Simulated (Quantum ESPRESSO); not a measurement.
A relaxation of the atoms of zinc-blende AlN, a metastable phase (2 atoms in the cell; R3m at the start, since one atom is displaced), with Quantum ESPRESSO.

Computed with PBEsol, PseudoDojo standard norm-conserving (PBESOL) pseudopotentials (plane waves; Quantum ESPRESSO).

Input:

```fortran
&control
   calculation = 'relax'
   prefix = 'pwscf'
   outdir = './tmp'
   pseudo_dir = './'
   forc_conv_thr = 1.9e-04
/
&system
   ibrav = 5
   celldm(1) = 5.8819867447
   celldm(4) = 0.500000000000
   nat = 2
   ntyp = 2
   ecutwfc = 85
   occupations = 'smearing'
   smearing = 'fermi-dirac'
   degauss = 0.0036749
/
&electrons
   conv_thr = 1.0d-10
   mixing_beta = 0.3
/
&ions
/
ATOMIC_SPECIES
Al    26.9815  Al.upf
N     14.0070  N.upf
ATOMIC_POSITIONS crystal
Al    0.0196740000    0.0196740000    0.0196740000
N     0.2500000000    0.2500000000    0.2500000000
K_POINTS automatic
10 10 10  0 0 0
```

Output, abridged:

```
     Self-consistent Calculation

     iteration #  1     ecut=    85.00 Ry     beta= 0.30

     total energy              =     -25.44630797 Ry
     estimated scf accuracy    <       0.58533839 Ry

     iteration #  2     ecut=    85.00 Ry     beta= 0.30

     total energy              =     -25.50712018 Ry
     estimated scf accuracy    <       0.03621509 Ry

     iteration #  3     ecut=    85.00 Ry     beta= 0.30

     total energy              =     -25.51137488 Ry
     estimated scf accuracy    <       0.00680612 Ry

   [... 6 blocks of this kind left out ...]

     iteration # 10     ecut=    85.00 Ry     beta= 0.30

     total energy              =     -25.51166839 Ry
     estimated scf accuracy    <          5.5E-10 Ry

     iteration # 11     ecut=    85.00 Ry     beta= 0.30
     End of self-consistent calculation

     Number of k-points >= 100: set verbosity='high' to print the bands.

     the Fermi energy is     8.8265 ev

!    total energy              =     -25.51166839 Ry
     estimated scf accuracy    <          6.0E-11 Ry
     smearing contrib. (-TS)   =      -0.00000000 Ry
     internal energy E=F+TS    =     -25.51166839 Ry

     convergence has been achieved in  11 iterations

     Forces acting on atoms (cartesian axes, Ry/au):

     atom    1 type  1   force =     0.00000000    0.00000000   -0.11656510
     atom    2 type  2   force =     0.00000000    0.00000000    0.11656510

     Total force =     0.164848     Total SCF correction =     0.000007

     BFGS Geometry Optimization
     Energy error            =      2.7E-02 Ry
     Gradient error          =      1.2E-01 Ry/Bohr

   [... lines left out ...]
     the Fermi energy is     8.8053 ev
!    total energy              =     -25.52635737 Ry
     Total force =     0.000007     Total SCF correction =     0.000000
     bfgs converged in   5 scf cycles and   4 bfgs steps
   [... lines left out ...]
     (criteria: energy <  1.0E-04 Ry, force <  1.9E-04 Ry/Bohr)

     End of BFGS Geometry Optimization

     Final energy             =     -25.5263573676 Ry

     File ./tmp/pwscf.bfgs deleted, as requested
Begin final coordinates

ATOMIC_POSITIONS (crystal)
Al               0.0098376057        0.0098376057        0.0098376057
N                0.2598363943        0.2598363943        0.2598363943
End final coordinates

   JOB DONE.
```

The run converged. 

Summary of the result:
Free energy E − TS: -347.3038 eV
Top of the valence band (on the code's own zero): 6.62 eV
Gap on the k-point mesh: 3.18 eV
Relaxation steps: 4

The starting cell has typed, rounded lattice constants, without a prior relaxation at this level. Its lattice was rescaled by up to half a per cent. For this run, on top of that: one atom moved by 0.15 angstrom. The relaxation keeps the symmetry of its start, so its end need not be a minimum.

Cost on one core of a shared machine: roughly 70 s.
